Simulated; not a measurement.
```
CELL_PARAMETERS angstrom
      4.91071    -0.00014     4.91009
      0.00244     4.91058     4.90750
      0.00282    -4.91049     4.90741
ATOMIC_POSITIONS crystal
  Pt 0.85269 0.07262 0.42506
  Pt 0.84386 0.57899 0.92400
  Pt 0.65160 0.27107 0.92333
  Pt 0.64936 0.77737 0.42677
  Pt 0.34918 0.57640 0.72808
  Pt 0.35011 0.07324 0.22348
  Pt 0.15442 0.07270 0.92475
  Pt 0.14911 0.57759 0.42415
  Ga 0.15752 0.42120 0.07739
  Ga 0.15837 0.91961 0.57736
  Ga 0.34321 0.23683 0.57951
  Al 0.34459 0.73342 0.07762
  Al 0.65524 0.92149 0.76587
  Ga 0.65680 0.42190 0.26359
  Ga 0.84052 0.42425 0.58010
  Ga 0.84342 0.92132 0.07893
```

These are r2SCAN (plane waves to 500 eV, PAW) values and carry that method's errors. No spin–orbit coupling. Its k-point mesh 7×6×6, Fermi–Dirac width 0.05 eV.

Task: The cell above is the relaxed one of a computer-generated model alloy. Work out from its lattice and positions the composition and order, the volume and the bond lengths.

Result: A 16-atom cell of Pt(Al,Ga) started in the FeSi (B20) type structure, site fractions Al 0.250, Ga 0.750, short-range order -0.11 among the nearest mixed sites of the first mixed sublattice (0 is random, a negative value favours unlike neighbours), space group P1 at the end.
| Property | Result |
|---|---|
| volume per atom | 14.78 Å³ |
| Ga–Pt bonds (within 1.22 times the sum of covalent radii) | 2.633 Å on average, from 2.589 to 2.688 (42) |
| Al–Pt bonds (within 1.22 times the sum of covalent radii) | 2.614 Å on average, from 2.584 to 2.647 (14) |
